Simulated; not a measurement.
```xyz
24
Lattice="2.9095 0.0000 0.0000 0.0000 2.9095 0.0000 0.0000 0.0000 26.0840" Properties=species:S:1:pos:R:3 pbc="T T T"
Ga     0.0000     0.0000     0.0335
N      1.4547     1.4547    -0.0216
Ga     1.4547     1.4547     2.2454
N      0.0000     0.0000     2.2306
Ga     0.0000     0.0000     4.4734
N      1.4547     1.4547     4.4637
Ga     1.4547     1.4547     6.6993
N      0.0000     0.0000     6.7090
Ga     0.0000     0.0000     8.9273
N      1.4547     1.4547     8.9421
Ga     1.4547     1.4547    11.1392
N      0.0000     0.0000    11.1943
V      0.0000     0.0000    13.5088
N      1.4547     1.4547    13.3088
V      1.4547     1.4547    15.3534
N      0.0000     0.0000    15.5419
V      0.0000     0.0000    17.6963
N      1.4547     1.4547    17.5225
V      1.4547     1.4547    19.5603
N      0.0000     0.0000    19.7342
V      0.0000     0.0000    21.9033
N      1.4547     1.4547    21.7148
V      1.4547     1.4547    23.7479
N      0.0000     0.0000    23.9478
```

Calculation: PBE (plane waves to 420 eV, PAW). Scalar-relativistic, without spin–orbit coupling; the runs are not spin-polarised. Its k-point mesh 13×13×2, Fermi–Dirac width 0.05 eV.

**Question.** This cell holds two materials in layers. Name them, and give its band alignment.

**Answer.** A (001) superlattice of 6 layers of GaN and 6 of VN (both in the rock salt type, though the VN planes have relaxed into pairs along the normal), in-plane lattice that of VN; the cell holds Ga6N12V6 (GaN held in this type, which need not be the stable form). VN is a metal, and barriers are from its Fermi level to the edges of the other layer.
* **strain of bulk GaN held on this lattice, in plane and along the normal**: -3.60 %, then +4.03 %
* **hole barrier (PBE)**: 1.07 eV
* **electron barrier (PBE)**: -0.75 eV

The negative sign puts the Fermi level of VN above the conduction band edge of GaN, so electrons spill into the GaN layers and shift the alignment. PBE makes gaps too small, which favours this, so neither value should be read as the barrier of a real contact.
